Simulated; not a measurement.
## C, response to strain

Consider C in the diamond structure (space group Fd-3m, No. 227).

```yaml
crystal:
  lattice:
    - [0.00000, 1.76587, 1.76587]
    - [1.76587, 0.00000, 1.76587]
    - [1.76587, 1.76587, 0.00000]
  atoms:
    - { symbol: C, position: [0.00000, 0.00000, 0.00000] }
    - { symbol: C, position: [0.25000, 0.25000, 0.25000] }
```

Cartesian axes are those of the cell as printed.

Strains are applied to the cell and any free atomic positions relax.

The values are results of LDA, PAW, 420 eV (without spin-orbit coupling), not measurements.

Candidates:
(a) tensor shear ε_xy = +1.14 %
(b) tensor shear ε_xy = +1.71 %
(c) tensor shear ε_xy = +0.29 %
(d) tensor shear ε_xy = +1.43 %

Notes on the quantities. energy relative to the base: free energy F.

Question: Order them by energy relative to the base, highest first.

Answer: (b) tensor shear ε_xy = +1.71 % (+12 meV/atom), (d) tensor shear ε_xy = +1.43 % (+8.4 meV/atom), (a) tensor shear ε_xy = +1.14 % (+5.3 meV/atom), (c) tensor shear ε_xy = +0.29 % (+0.4 meV/atom)

Stability against distortions was not tested.
